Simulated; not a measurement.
We consider GaN (model structure, from the HgO type, P6₄22, No. 181), described by HSE06 (plane waves, PAW).

Input file:

Input:
```yaml
crystal:
  lattice:
    - [3.1367182014, 0.0, 0.0]
    - [-1.5683591007, 2.7164776469, 0.0]
    - [0.0, 0.0, 7.3960618677]
  atoms:
    - { symbol: Ga, position: [0.4999981325, 0.4999981325, 0.5] }
    - { symbol: Ga, position: [0.5000018675, 0.0, 0.8333333333] }
    - { symbol: Ga, position: [0.0, 0.5000018675, 0.1666666667] }
    - { symbol: N, position: [0.5000012981, 0.5000012981, 0.0] }
    - { symbol: N, position: [0.4999987019, 0.0, 0.3333333333] }
    - { symbol: N, position: [0.0, 0.4999987019, 0.6666666667] }
basis:
  ecutwfc: 460
  ecutrho_ratio: 4
  xc_grid: 2
kpoints:
  mp_grid: { grid: [9, 9, 4] }
hamiltonian:
  xc: hse06
  dispersion: none
  pseudopotentials: { kind: paw }
scf:
  occupations: { method: fermi_dirac, width: 0.05 }
  convergence: { dr2_threshold: 0.0000000006 }
output:
  forces: true
  stress: true
  eigenvalues: true
```

How many irreducible k-points, plane waves at Γ does the program set up, and what pressure does the run end with?

36 irreducible k-points, 1441 plane waves at Γ; P = -3.15 GPa, so the cell is stretched and would shrink at this level.

Excerpt of the program's output:

```
WARN the atoms were moved onto the symmetric positions of the space group found under crystal.symmetry.tolerance 1.0e-5 (fractional …
WARN output.stress: scf.exx.energy_threshold = 1e-6 eV is looser than the 6e-8 eV advised for a stress under a hybrid functional (1e-8 eV for each atom of the …
Crystal: 6 atoms, lattice volume = 63.021 Å³
Basis set: ecut = 460 eV, 1441 PW (Γ), exchange–correlation on 48×48×108 points (8 copies of the dense FFT grid, shifted against one another)
Bands: 33, of which v1, the nominal top of the filled ones, is band 27 counted from 1 (26 counted from 0)
Symmetry: 12 space group operations
Space group: P6422 (ITA 181), of the structure as read, at distance tolerance 4.0e-5 Å
k-points: 36 of 324 (time reversal used)
SCF iter   1: F=—  HF=-12501.525993 eV  |F-HF|=—  |Δ(HF+E_count)|=         —  Δρ=3.57e-3  dr2=3.26e-3
SCF iter   2: F=—  HF=-12501.526439 eV  |F-HF|=—  |Δ(HF+E_count)|=   4.46e-4  Δρ=1.64e-3  dr2=7.01e-4
  ...
Crystal: 6 atoms, lattice volume = 63.021 Å³
Initial density: handed on by an earlier stage of this run
Crystal: 6 atoms, lattice volume = 63.021 Å³
SCF iter   4: F=—  HF=-12502.835785 eV  |F-HF|=—  |Δ(HF+E_count)|=   9.67e-8  Δρ=2.30e-6  dr2=2.77e-9
SCF iter   5: F=-12502.835785 eV  HF=-12502.835785 eV  |F-HF|=2.53e-10  |Δ(HF+E_count)|=   1.48e-8  Δρ=6.18e-7  dr2=9.90e-11
SCF 3 converged in 5 iterations: F = -12502.835785 eV  dr2 = 9.90e-11
Free energy (F): -12502.835785 eV
Internal energy: -12502.835785 eV  (E = F + TS)
E sigma→0 (E₀):  -12502.835785 eV
Fermi energy:    11.706812 eV
--- Stress (GPa, compression-positive) ---
       -3.171533       0.000000       0.000000
        0.000000      -3.171533       0.000000
        0.000000       0.000000      -3.098821
  P = ⅓ Tr σ = -3.1473 GPa (-31.473 kbar)
```

The PAW data were made under PBE.

Note: the cell keeps the symmetry of its start, so it can be a saddle point. Note: cell and atoms aren't relaxed at this level (pressure -3.1 GPa).

Computing time: roughly 5 core-minutes.

A model structure was made by putting elements into a prototype or built by hand; it is no filed structure, need not be a known phase, and can be a saddle point held by its symmetry.
